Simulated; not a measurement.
N on the 1x1 (0001) surface of hexagonal La2O3 (cut with top plane O), one in a 2x2 cell, energies for each (53.8 Å²). Energies are against ½ N2(g), without zero-point or thermal terms; each row is named by its start.

Host crystal: hexagonal La2O3, with a band gap (PBE, scalar-relativistic without spin-orbit coupling).

Method: PBE (plane waves to 420 eV, PAW).

Model: 41-atom slab, 10.5 Å thick at the start under the adsorbate (thin: gaps and levels are the slab's own), 3x3x1 mesh, Fermi-Dirac 0.01 eV, dipole correction, 20 atoms held, the rest relaxed; each run with such symmetry as its start has; spin-polarised, no spin-orbit, no U, no dispersion correction.

A negative adsorption energy means that the adsorbate is more stable on the surface than in its reference. Heights count from the host atoms within 0.3 Å of the top one. Moments of ungapped slabs depend on the mesh.

```
starting site                                                 E_ads (eV)  height (Å)  nearest host atom (Å)  bonded to  change of the vacuum step (eV)  lateral drift (Å)  moment (μB)
------------------------------------------------------------  ----------  ----------  ---------------------  ---------  ------------------------------  -----------------  -----------
top O (the adsorbate paired with a surface O atom)                  3.53        0.21                 O 1.39   3 La + O                            0.28                0.0          1.0
top La                                                              5.19        2.29                La 2.89         La                            0.19                0.0          3.0
hollow La-La-La-O-O-O over O at depth 2.2 Å                         5.10        1.42                 O 2.72       3 La                            0.33                0.0          3.0
hollow beside O (the adsorbate paired with a surface O atom)        3.23        0.75                 O 1.37   2 La + O                            0.61                0.1          1.0
bridge La-O (span 2.3 Å)                                            5.18        2.26                 O 2.75         La                            0.26                0.4          3.0
```
